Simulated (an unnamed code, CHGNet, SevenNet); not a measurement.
## L1₀ (CuAu-type) FePd: properties by level of theory

```
level (code)    equilibrium lattice constant a (Å)  c axis length (Å)
--------------  ----------------------------------  -----------------
CHGNet 0.3.0                                   ___                ___
CHGNet-r²SCAN                                2.714              3.728
SevenNet-0                                   2.690                ___
SevenNet-l3i5                                2.714                ___
HSE06 (unnamed code)                               2.751                ___
```

Some entries are withheld; supply them.


- CHGNet 0.3.0, equilibrium lattice constant a (Å): 2.782
- CHGNet 0.3.0, c axis length (Å): 3.582
- SevenNet-0, c axis length (Å): 3.811
- SevenNet-l3i5, c axis length (Å): 3.775
- HSE06 (unnamed code), c axis length (Å): 3.739

The unnamed code's density-functional and Hartree–Fock values are scalar-relativistic unless marked +SOC, with PAW data made under PBE.

Spin-polarised runs: HSE06 (parallel moments).
